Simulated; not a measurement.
zinc blende ZnS, (001) cell, strained to ZnS +2.0% (held in plane at the lattice of ZnS strained by +2 %): strain +2.00 and +2.00 % in plane, -2.34 % along the normal after relaxing.

```xyz
4
Lattice="3.9263 0.0000 0.0000 0.0000 3.9263 0.0000 0.0000 0.0000 5.3161" Properties=species:S:1:pos:R:3 pbc="T T T"
Zn     0.0000     0.0000     0.0000
S      1.9631     0.0000     1.3290
Zn     1.9631     1.9631     2.6580
S      0.0000     1.9631     3.9871
```

Methods: PBE (plane waves to 420 eV, PAW); r2SCAN (plane waves to 500 eV, PAW); PBE with spin-orbit coupling (plane waves to 420 eV, PAW); HSE06 (plane waves to 420 eV, PAW); HSE06 with spin-orbit coupling (plane waves to 420 eV, PAW). Geometries and values that name no level are of the first. Values not marked SOC have no spin–orbit coupling; PBE gaps are too small against experiment. Its k-point mesh 8×8×6, Fermi–Dirac width 0.01 eV. HSE06 ran on meshes of its own (5×5×4, 4×4×3); its edges and gaps are taken over the mesh and over extra points off it, mostly where PBE has its edges.

All levels ran on one geometry.

```csv
level,mesh,gap (eV),valence edge over the mean potential (eV),conduction edge (eV)
PBE,8×8×6,1.85,2.13,3.98
r2SCAN,8×8×6,2.39,1.86,4.25
HSE06,5×5×4,3.05,1.41,4.46
PBE+SOC,8×8×6,1.84,2.14,3.98
HSE06+SOC,4×4×3,3.04,1.42,4.47
```
